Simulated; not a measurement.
Strongest site found for H on several surfaces, against ½ H2(g).

Host crystals: corundum, with a band gap; beta Si3N4, with a band gap; rutile TiO2, with a band gap; monoclinic ZrO2, with a band gap (PBE, scalar-relativistic without spin-orbit coupling).

Level of theory: PBE (plane waves to 420 eV, PAW).

Counted are starts at which the adsorbate stayed whole and on top. Thin slabs, all but Co started without magnetic moments, so that the odd electron H brings to a gapped host can stay unpolarised and the energy somewhat too high; no dispersion, zero-point or thermal terms; negative values mean binding.

| surface, area an adsorbate | bonded to | E_ads (eV) | shortest bond to the host (Å) |
|---|---|---|---|
| corundum (0001) (Al on top), 20 Å² | O | … | 0.98 |
| germanium (111) (2x2 Ge adatom at T4), 57 Å² | Ge | -0.29 | 1.56 |
| beta Si3N4 (0001) (4 N + 3 Si on top), 51 Å² | N | -0.91 | 1.02 |
| fcc Pt (111), 14 Å² | 3 Pt | -0.43 | 1.86 |
| monoclinic ZrO2 (100) (2 O on top), 28 Å² | O | … | 0.97 |
| hcp Co, ferromagnetic (0001), 11 Å² | 3 Co | -0.52 | 1.70 |
| rutile TiO2 (110) (O on top), 19 Å² | O | … | 0.96 |
| hcp Ti (0001), 15 Å² | 3 Ti | … | 1.96 |
| fcc Rh (111), 25 Å² | 3 Rh | -0.55 | 1.85 |

**Question.** What belongs in the gaps?

**Answer.** 
- corundum (0001) (Al on top), 20 Å², E_ads (eV): 1.31
- monoclinic ZrO2 (100) (2 O on top), 28 Å², E_ads (eV): 0.72
- rutile TiO2 (110) (O on top), 19 Å², E_ads (eV): 0.29
- hcp Ti (0001), 15 Å², E_ads (eV): -1.12
